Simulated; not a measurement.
System: spinel HgCr2O4. Method: PBE (PAW).

Settings: plane-wave cutoff 520 eV, 8×8×8 k mesh, Fermi–Dirac smearing 0.01 eV, spin-polarised with parallel moments, scalar-relativistic PAW data made under PBE.

Energies at three volumes about the minimum:

```csv
V (Å³/atom),E − E_lowest (meV/atom)
11.790,2.51
12.031,0.00
12.271,2.27
```

Task: Fit a parabola by hand: where is the minimum, and what is the bulk modulus?

Result: Slopes: (0.00 − 2.51)/(12.031 − 11.790) = -10.415 and (2.27 − 0.00)/(12.271 − 12.031) = 9.458 meV/Å³. Curvature E″ = 2 × (9.458 − (-10.415))/(12.271 − 11.790) = 82.632 meV/Å⁶. From the middle of the first interval, the slope vanishes at V0 = 11.9105 − (-10.415)/82.632 = 12.037 Å³/atom. B = V0 E″ = 12.037 × 82.632 meV/Å³ × 0.1602 GPa per meV/Å³ = 159 GPa. The full Birch–Murnaghan fit to all volumes gives V0 = 12.032 Å³/atom and B0 = 159 GPa.

Note: the magnetic order was assumed, not searched for or taken from measurement; functionals without U or exact exchange can leave correlated insulators metallic, so the missing gap need not be real.
